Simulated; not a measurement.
NbN: response to strain

Start from NbN in the rock salt structure (space group Fm-3m, No. 225; a = 4.380 Å). Axes: x, y, z lie along the cube axes.

Strains are applied to the cell and any free atomic positions relax.

Levels (PAW): PBEsol (420 eV, without spin-orbit coupling); r2SCAN (500 eV, no SOC).

Pressures by level, all at the geometries relaxed with PBEsol:

| case | PBEsol | r2SCAN |
|---|---|---|
| base | 0.0 GPa | 7.2 GPa |
| isotropic strain −1.88 % | 21.5 GPa | 29.9 GPa |
| isotropic strain +2.80 % | -23.0 GPa | -17.4 GPa |
| uniaxial strain ε_xx = +1.04 % | -3.3 GPa | 3.7 GPa |
| uniaxial strain ε_zz = +3.28 % | -9.3 GPa | -2.7 GPa |
| strain tensor (xx, yy, zz, yz, xz, xy) = (−2.38, +0.09, +2.65, +0.07, +0.15, +1.02) % | 0.5 GPa | 7.7 GPa |

Single points use the geometry relaxed with PBEsol. Their cutoffs differ, which shifts pressures a little. Stability against distortions was not tested. The final runs are not spin-polarised.
